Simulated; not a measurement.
## Alloy series in BAs

Base system: BAs in the zinc blende structure (space group F-43m, No. 216).

```yaml
crystal:
  lattice:
    - [0.00000, 2.38393, 2.38393]
    - [2.38393, 0.00000, 2.38393]
    - [2.38393, 2.38393, 0.00000]
  atoms:
    - { symbol: As, position: [0.75000, 0.75000, 0.75000] }
    - { symbol: B, position: [0.00000, 0.00000, 0.00000] }
```

The other end (x = 1) is GaAs in the zinc blende structure (space group F-43m, No. 216): 22.65 Å³/atom, gap 0.42 eV.

Ga replaces a fraction x of B; each row is one arrangement (x, atoms in the cell, starting space group or random), fully relaxed.

Levels (PAW): PBEsol (420 eV, scalar-relativistic without spin-orbit coupling); r2SCAN (500 eV, no spin-orbit coupling); HSE06 (420 eV, scalar-relativistic without spin-orbit coupling).

Band gaps by level, all at the geometries relaxed with PBEsol:

```
case                          PBEsol   r2SCAN    HSE06
---------------------------  -------  -------  -------
base                         1.08 eV  1.37 eV  1.82 eV
x(Ga) = 0.25, 8 atoms, Amm2  0.21 eV      [?]  0.95 eV
x(Ga) = 0.25, 8 atoms, Pmm2  0.31 eV  0.61 eV      [?]
x(Ga) = 0.5, 8 atoms, I-42d  0.77 eV  1.09 eV  1.45 eV
```

Q: Some entries are withheld; estimate them.

A: 
- x(Ga) = 0.25, 8 atoms, Amm2, r2SCAN: 0.54 eV
- x(Ga) = 0.25, 8 atoms, Pmm2, HSE06: 1.01 eV

Single points use the geometry relaxed with PBEsol. The hybrid gap comes from the SCF mesh plus the semilocal run's edge points and a few special points and is an upper bound. These are small ordered cells, not random alloys; other orderings at the same x differ. Stability against distortions was not tested. A zero or small gap of GaB3As4 can be the functional's error rather than a property of the material.
